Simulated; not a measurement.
(Ba,Sr)ZrS3: BaSrZr2S6

A 20-atom cell of (Ba,Sr)ZrS3 started in the GdFeO3-type perovskite structure, site fractions Ba 0.500, Sr 0.500, short-range order -1.00 in the first shell of the mixed sites (0 is random, a negative value favours unlike neighbours), space group Pmn2_1 at the end, an ordered arrangement that its symmetry holds.

Values marked by level come from PBE (plane waves to 420 eV, PAW); HSE06 (plane waves to 420 eV, PAW). Geometries and values that name no level are of the first. Spin–orbit coupling is left out; PBE gaps are too small against experiment. Its k-point mesh 3×3×2, Fermi–Dirac width 0.01 eV. HSE06 ran on meshes of its own (2×2×2); its edges and gaps are taken over the mesh and over extra points off it, mostly where PBE has its edges.

```
Property                                                                                                                                                                                                                   Value
----------------------------------------------  --------------------------------------------------------------------------------------------------------------------------------------------------------------------------------
volume per atom                                                                                                                                                                                                         24.59 Å³
S–Zr bonds                                                                                                                                                                          2.563 Å on average, from 2.540 to 2.590 (24)
Ba–S bonds                                                                                                                                                                          3.334 Å on average, from 3.126 to 3.856 (18)
S–Sr bonds                                                                                                                                                                          3.171 Å on average, from 3.011 to 3.415 (16)
Ba–Zr bonds                                                                                                                                                                         4.320 Å on average, from 4.016 to 4.707 (16)
check of the structure type                     not passed: over a tenth of the atoms count other neighbours than the ideal type within 1.2 times their shortest bond (scaled by covalent radii), so no mixing enthalpy is given
PBE gap over the mesh and listed points off it                                                                                                                                                                           1.20 eV
HSE06 gap (2×2×2 mesh)                                                                                                                                                                                                   1.98 eV
```

```xyz
20
Lattice="0.0000 0.0000 6.9077 7.1693 0.0000 0.0000 0.0000 9.9298 0.0000" Properties=species:S:1:pos:R:3 pbc="T T T"
Sr     0.5349     2.4824     0.1437
Ba     6.7611     7.4473     6.8028
Sr     3.0498     7.4473     3.5976
Ba     3.9929     2.4824     3.3490
Zr    -0.0122     0.0121     3.4463
Zr     3.5968    -0.0121    -0.0076
Zr     3.5968     4.9770    -0.0076
Zr    -0.0122     4.9528     3.4463
S      7.0791     2.4824     4.1061
S      0.0983     7.4473     2.9801
S      3.6749     7.4473     0.6523
S      3.4864     2.4824     6.4340
S      1.5072     9.5480     5.4662
S      5.7577     0.4609     1.3403
S      2.0775     0.3818     2.0124
S      4.9963     9.4689     4.7942
S      4.9963     5.4258     4.7942
S      2.0775     4.5831     2.0124
S      5.7577     4.5040     1.3403
S      1.5072     5.3467     5.4662
```
